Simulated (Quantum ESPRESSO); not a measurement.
# Several settings converged on Al3Sc (P4mm, 4 atoms in the cell)

```yaml
crystal:
  lattice:
    - [4.08770, 0.00000, 0.00000]
    - [0.00000, 4.08770, 0.00000]
    - [0.00000, 0.00000, 4.08770]
  atoms:
    - { symbol: Sc, position: [0.00000, 0.00000, 0.01223] }
    - { symbol: Al, position: [0.00000, 0.50000, 0.50000] }
    - { symbol: Al, position: [0.50000, 0.00000, 0.50000] }
    - { symbol: Al, position: [0.50000, 0.50000, 0.00000] }
```

Base method: PBE, PseudoDojo standard norm-conserving (PBE) pseudopotentials (plane waves; Quantum ESPRESSO).

Base settings: ecutwfc = 80 Ry; occupations = smearing; smearing = fermi-dirac; degauss = 0.0073499 Ry; potentials = {Sc: Sc.upf, Al: Al.upf}; K_POINTS = automatic 5 5 5 0 0 0; conv_thr = 1e-10 Ry.

The count of work is k-points × plane waves × bands × iterations; it is no time. 

**The k-point mesh**

Only quantities that move along the ladder and can be compared are tabulated.

| K_POINTS | free energy less the last step's (meV/atom) | pressure (GPa) | largest difference of a force vector from the last step's (eV/Å) | count of work / last |
|---|---|---|---|---|
| automatic 2 2 2 0 0 0 | 340.41 | 3.74 | 0.078 | 0.075 |
| automatic 3 3 3 0 0 0 | 40.12 | 1.10 | 0.012 | 0.065 |
| automatic 4 4 4 0 0 0 | 22.87 | 1.36 | 0.006 | 0.18 |
| automatic 5 5 5 0 0 0 | -3.74 | 1.01 | 0.010 | 0.20 |
| automatic 7 7 7 0 0 0 | -1.20 | 1.05 | 0.002 | 0.53 |
| automatic 9 9 9 0 0 0 | 0.00 | 1.12 | 0.000 | 1.0 |

Coarsest K_POINTS that holds the free energy within 5 meV/atom of the last step, with all finer ones: automatic 5 5 5 0 0 0, at 0.20 of the last step's count of work; the step before is off by 23 meV/atom.

Coarsest K_POINTS that holds the pressure within 0.5 GPa of the last step, with all finer ones: automatic 3 3 3 0 0 0, at 0.065 of the last step's count of work; the step before is off by 2.6 GPa.

Coarsest K_POINTS that holds the forces within 0.005 eV/Å of the last step, with all finer ones: automatic 7 7 7 0 0 0; the step before is off by 0.010 eV/Å.

**The k-point mesh at a smearing width of 0.02 eV**

In this ladder: degauss = 0.00147 Ry.

Only quantities that move along the ladder and can be compared are tabulated.

| K_POINTS | free energy less the last step's (meV/atom) | pressure (GPa) | largest difference of a force vector from the last step's (eV/Å) | count of work / last |
|---|---|---|---|---|
| automatic 3 3 3 0 0 0 | 44.32 | 1.07 | 0.011 | 0.031 |
| automatic 5 5 5 0 0 0 | -1.84 | 0.93 | 0.009 | 0.092 |
| automatic 7 7 7 0 0 0 | 0.25 | 1.00 | 0.001 | 0.22 |
| automatic 13 13 13 0 0 0 | 0.00 | 1.07 | 0.000 | 1.0 |

Coarsest K_POINTS that holds the free energy within 5 meV/atom of the last step, with all finer ones: automatic 5 5 5 0 0 0, at 0.092 of the last step's count of work; the step before is off by 44 meV/atom.

Coarsest K_POINTS that holds the pressure within 0.1 GPa: not settled: the last two steps still differ by 0.07 GPa, over half the tolerance, so the ladder does not show it.

Coarsest K_POINTS that holds the forces within 0.005 eV/Å of the last step, with all finer ones: automatic 7 7 7 0 0 0, at 0.22 of the last step's count of work; the step before is off by 0.009 eV/Å.

On the base run: the starting cell has typed, rounded lattice constants, without a prior relaxation at this level. Its lattice was rescaled by up to half a per cent. One atom was moved a little off its site on purpose.
